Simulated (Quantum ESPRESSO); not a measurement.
Worked example: self-consistent single point of RbSrCO3F (P-6m2, 7 atoms in the cell) in Quantum ESPRESSO.

Method: PBEsol, GBRV 1.5 ultrasoft (PBESOL) pseudopotentials (plane waves; Quantum ESPRESSO).

```
CELL_PARAMETERS angstrom
      5.40333     0.00000     0.00000
     -2.70166     4.67942     0.00000
      0.00000     0.00000     4.89106
ATOMIC_POSITIONS crystal
  Rb 0.66667 0.33333 0.00000
  Sr 0.00000 0.00000 0.50000
  C  0.33333 0.66667 0.50000
  O  0.47335 0.94670 0.50000
  O  0.47335 0.52665 0.50000
  O  0.05330 0.52665 0.50000
  F  0.00000 0.00000 0.00000
```

Reference input (self-consistent single point, DFT, PBEsol, plane waves, GBRV 1.5 ultrasoft (PBESOL) pseudopotentials): ecutwfc = 40 Ry; ecutrho = 200 Ry; occupations = smearing; smearing = gauss; degauss = 0.0036749 Ry; K_POINTS = automatic 5 5 5 0 0 0; conv_thr = 1e-08 Ry. This run's input differs from it in these lines:

```diff
@@ -14,4 +14,4 @@
  ntyp = 5
- ecutwfc = 40
- ecutrho = 200
+ ecutwfc = 32
+ ecutrho = 160
  occupations = 'smearing'
```

Output, abridged:

```
     Self-consistent Calculation

     iteration #  1     ecut=    32.00 Ry     beta= 0.70

     negative rho (up, down):  1.296E-01 0.000E+00

     total energy              =    -280.09981262 Ry
     estimated scf accuracy    <       0.88966547 Ry

     iteration #  2     ecut=    32.00 Ry     beta= 0.70

     negative rho (up, down):  1.310E-01 0.000E+00

     total energy              =    -280.30189013 Ry
     estimated scf accuracy    <       1.01775076 Ry

     iteration #  3     ecut=    32.00 Ry     beta= 0.70

     negative rho (up, down):  1.323E-01 0.000E+00

     total energy              =    -280.49175211 Ry
     estimated scf accuracy    <       0.00923445 Ry

   [... 5 blocks of this kind left out ...]

     iteration #  9     ecut=    32.00 Ry     beta= 0.70

     negative rho (up, down):  1.326E-01 0.000E+00

     total energy              =    -280.49737227 Ry
     estimated scf accuracy    <       0.00000002 Ry

     iteration # 10     ecut=    32.00 Ry     beta= 0.70

     negative rho (up, down):  1.326E-01 0.000E+00
     End of self-consistent calculation

     the Fermi energy is     6.7929 ev

!    total energy              =    -280.49737228 Ry
     estimated scf accuracy    <          5.2E-09 Ry
     smearing contrib. (-TS)   =      -0.00000000 Ry
     internal energy E=F+TS    =    -280.49737228 Ry

     convergence has been achieved in  10 iterations

     negative rho (up, down):  1.326E-01 0.000E+00

     Forces acting on atoms (cartesian axes, Ry/au):

     atom    1 type  1   force =     0.00000000    0.00000000    0.00000000
     atom    2 type  2   force =     0.00000000   -0.00000000    0.00000000
     atom    3 type  3   force =     0.00000000   -0.00000000    0.00000000
     atom    4 type  4   force =     0.00000000   -0.02981794    0.00000000
     atom    5 type  4   force =    -0.02582309    0.01490897    0.00000000
   [... lines left out ...]
     Total force =     0.051646     Total SCF correction =     0.000118
   [... lines left out ...]

     negative rho (up, down):  1.326E-01 0.000E+00
          total   stress  (Ry/bohr**3)                   (kbar)     P=      -73.22
  -0.00053591   0.00000000   0.00000000          -78.83        0.00        0.00
   0.00000000  -0.00053591  -0.00000000            0.00      -78.83       -0.00
   0.00000000   0.00000000  -0.00042132            0.00        0.00      -61.98

   JOB DONE.
```

The run converged in 10 iterations. Against the reference run the free energy goes up by 41.2 meV/atom, the pressure goes from -4.31 to -7.32 GPa, the largest force moves little (0.775 to 0.767 eV/Å) and the gap on the mesh hardly changes (4.047 to 4.045 eV).

The starting cell comes from a database of computed structures (which also holds hypothetical and non-ambient phases and stackings), without a prior relaxation at this level. Its lattice was rescaled by a random factor within 2.5 % of one.
